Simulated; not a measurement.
The starting structures come from a database of crystals and need not be the phases stable at ambient conditions.

# Evanescent states of Mg$_{2}$NF (I4_1/amd, not sure to be the ambient phase, 8 atoms a cell, 11.0 Å³ an atom) along the normal of (110)

The numbers are results of r2SCAN (plane waves, PAW), not measurements.

No gap correction and no spin-orbit coupling.

Energies count from the valence-band top; κ is the least over a 6×6 mesh across the current.

```csv
E (eV),κ (1/Å),where
0.07,0.232,Γ
0.23,0.249,Γ
0.38,0.259,Γ
0.53,0.267,Γ
0.68,…,Γ
0.82,…,Γ
0.97,…,Γ
1.12,…,Γ
1.27,…,Γ
1.43,…,Γ
1.57,…,Γ
1.73,…,Γ
1.88,…,Γ
2.02,…,Γ
2.17,…,Γ
2.33,0.200,Γ
2.48,0.176,Γ
2.62,0.145,Γ
2.77,0.101,Γ
```

Task: Complete the blanks.

Result: 
- 0.68, κ (1/Å): 0.272
- 0.82, κ (1/Å): 0.276
- 0.97, κ (1/Å): 0.277
- 1.12, κ (1/Å): 0.277
- 1.27, κ (1/Å): 0.274
- 1.43, κ (1/Å): 0.270
- 1.57, κ (1/Å): 0.264
- 1.73, κ (1/Å): 0.257
- 1.88, κ (1/Å): 0.246
- 2.02, κ (1/Å): 0.234
- 2.17, κ (1/Å): 0.219
